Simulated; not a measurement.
## A constructed model of the (111) surface of fcc Ir, (√3x√3)R30° layer of I, one a cell, on the site that continues the host's stacking (bottom of the slab: a bare face, its two planes held)

Calculation: PBE (plane waves to 420 eV, PAW).

Set-up: 19 atoms, 13.6 Å thick at the start with caps and adatoms (thin: gaps and levels are the slab's own); mesh 9x9x1; 0.1 eV smearing; dipole correction on; 6 atoms held, the rest relaxed; held to the start's symmetry, so lower structures may exist; no spin, no spin-orbit, no U. It is one candidate, not shown to be the stable structure of the face.

```json
{
  "work_function_of_the_top_face": "3.99 eV",
  "energy_released_by_relaxation": "0.16 eV",
  "cost": "roughly 7 core-minutes"
}
```
